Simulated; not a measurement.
A set of cells, compared by their work function (top / bottom face where they differ).

Cell A: a slab of Y (hcp, P6₃/mmc) cut along (0001), 36 atoms, hexagonal cell of 10.96 Å (104.0 Å²), symmetry P-3m1 within 0.02 Å, 8.4 Å thick under 16 Å of vacuum, in-plane vectors held at the crystal's; planes from bottom to top: Y9 × 4; all atoms within 0.5 Å of the crystal's sites, so no reconstruction; spin state with PBE: run without spin, k-point mesh 4×4×1.
```xyz
36
Lattice="10.9576 0.0000 0.0000 5.4788 9.4896 0.0000 0.0000 0.0000 24.3267" Properties=species:S:1:pos:R:3 pbc="T T T"
Y     10.9576     2.1088     7.9465
Y      3.6525     2.1088     7.9465
Y      7.3051     2.1088     7.9465
Y     12.7839     5.2720     7.9465
Y      5.4788     5.2720     7.9465
Y      9.1313     5.2720     7.9465
Y     14.6102     8.4352     7.9465
Y      7.3051     8.4352     7.9465
Y     10.9576     8.4352     7.9465
Y      0.0000     0.0000    10.7173
Y      3.6525     0.0000    10.7173
Y      7.3051     0.0000    10.7173
Y      1.8263     3.1632    10.7173
Y      5.4788     3.1632    10.7173
Y      9.1313     3.1632    10.7173
Y      3.6525     6.3264    10.7173
Y      7.3051     6.3264    10.7173
Y     10.9576     6.3264    10.7173
Y     10.9576     2.1088    13.6094
Y      3.6525     2.1088    13.6094
Y      7.3051     2.1088    13.6094
Y     12.7839     5.2720    13.6094
Y      5.4788     5.2720    13.6094
Y      9.1313     5.2720    13.6094
Y     14.6102     8.4352    13.6094
Y      7.3051     8.4352    13.6094
Y     10.9576     8.4352    13.6094
Y      0.0000     0.0000    16.3803
Y      3.6525     0.0000    16.3803
Y      7.3051     0.0000    16.3803
Y      1.8263     3.1632    16.3803
Y      5.4788     3.1632    16.3803
Y      9.1313     3.1632    16.3803
Y      3.6525     6.3264    16.3803
Y      7.3051     6.3264    16.3803
Y     10.9576     6.3264    16.3803
```

Cell B: a slab of Y (hcp, P6₃/mmc) cut along (0001), 37 atoms, hexagonal cell of 10.96 Å (104.0 Å²), symmetry P3m1 within 0.02 Å, 10.7 Å thick under 16 Å of vacuum, in-plane vectors held at the crystal's; planes from bottom to top: Y9 × 4 | Sn; added, foreign or displaced atoms, above the top plane: Sn bound to 3 Y at 3.09 Å; spin state with PBE: run without spin, k-point mesh 4×4×1.
```
SnY36
1.0
   10.95762     0.00000     0.00000
    5.47881     9.48958     0.00000
    0.00000     0.00000    26.60173
Y Sn
36 1
Cartesian
 10.96108   2.10680   7.93759
  3.64908   2.10680   7.93759
  7.30508   2.10623   7.93715
 12.78389   5.27071   7.94482
  5.47659   5.27327   7.93715
  9.13357   5.27327   7.93715
 14.61127   8.43582   7.94482
  7.30508   8.43918   7.93759
 10.95651   8.43582   7.94482
 -0.00210  -0.00121  10.71952
  3.65464  -0.00121  10.71952
  7.30508  -0.00458  10.71515
  1.82627   3.16562  10.71952
  5.47648   3.16185  10.70150
  9.13368   3.16185  10.70150
  3.64858   6.32867  10.71515
  7.30508   6.32907  10.70150
 10.96158   6.32867  10.71515
 10.96799   2.10281  13.59447
  3.64217   2.10281  13.59447
  7.30508   2.09507  13.56923
 12.78389   5.27485  13.65101
  5.46693   5.27885  13.56923
  9.14323   5.27885  13.56923
 14.60768   8.43375  13.65101
  7.30508   8.44715  13.59447
 10.96010   8.43375  13.65101
  0.00546   0.00315  16.39241
  3.64708   0.00315  16.39241
  7.30508   0.03497  16.43546
  1.82627   3.15689  16.39241
  5.54368   3.20064  16.34124
  9.06648   3.20064  16.34124
  3.68283   6.30890  16.43546
  7.30508   6.25148  16.34124
 10.92733   6.30890  16.43546
  7.30508   4.21759  18.66425
```

Computed with an electronic-structure code (plane waves, PAW), its PAW set soft_1, cutoff 420 eV, 500 eV for r2SCAN. The structures are at rest with PBE, within the held lattices; other levels are single points on them. Neutral cells; Fermi-Dirac smearing of at most 0.10 eV in the solids, energies taken to zero width. The lattices are those relaxed with PBE, so at other levels the solids can be strained, which adds to the spread. Larger cells are relaxed from a start prepared with the learned potential CHGNet, on a coarser mesh till forces fall under 0.03 eV/Å, which some starts already meet. Cells are local rest points, mostly with their start's symmetry. Spin-orbit coupling is left out. No correction for cell size. A dispersion term ran beside these levels; it doesn't touch the electrons. Vacuum level less Fermi level; the slabs are metallic.

**Question.** Give the work function (top / bottom face where they differ) (eV) at the level PBE, cell by cell.

**Answer.** 
```csv
system,PBE
A,3.35
B,3.91 / 3.35
```

With PBE the top face's value of B exceeds that of A by 0.56 eV.

**Question.** How do the other levels compare?

**Answer.** 
| cell | r2SCAN |
|---|---|
| A | 3.39 |
| B | 3.98 / 3.39 |

With r2SCAN the top face's value of B exceeds that of A by 0.59 eV.

The program is a quantum-chemistry and plane-wave code.
